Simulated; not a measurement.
Functionals compared on H2O on the 1x1 (110) surface of zinc-blende GaAs (cut with top plane As + Ga), one in a 2x1 cell, started at the site 'bridge As-Ga (span 5.0 Å)', in the program (plane waves, PAW). The structure was relaxed with PBE; the other rows are single points on it, each with its references at the same level. Cutoff 420 eV (500 eV for r2SCAN). HSE06 used the coarser mesh 2x3x1.

Host crystal: zinc-blende GaAs, with a band gap (PBE, scalar-relativistic without spin-orbit coupling).

Set-up: 23 atoms, 8.6 Å thick at the start under the adsorbate (thin: gaps and levels are the slab's own); mesh 3x4x1; 0.01 eV smearing; dipole correction on; 8 atoms held, the rest relaxed; no symmetry held; no spin, no spin-orbit, no U, no dispersion correction. At the end it is bonded to Ga. In PBE it is, or lies within 0.03 eV of, the lowest of the starts that converged. These notes are the PBE run's. Adsorption energies are against H2O(g). A negative adsorption energy means that the adsorbate is more stable on the surface than in its reference.

| functional | adsorption energy (eV) | rough cost of the single point |
|---|---|---|
| PBE | -0.65 | – |
| RPBE | -0.42 | very roughly 3 core-minutes |
| r2SCAN | -0.82 | very roughly 7 core-minutes |
| HSE06 | ? | roughly 2.2 core-hours |

Q: What belongs in the gaps?

A: 
- HSE06, adsorption energy (eV): -0.69

The program is a code for electronic structure.
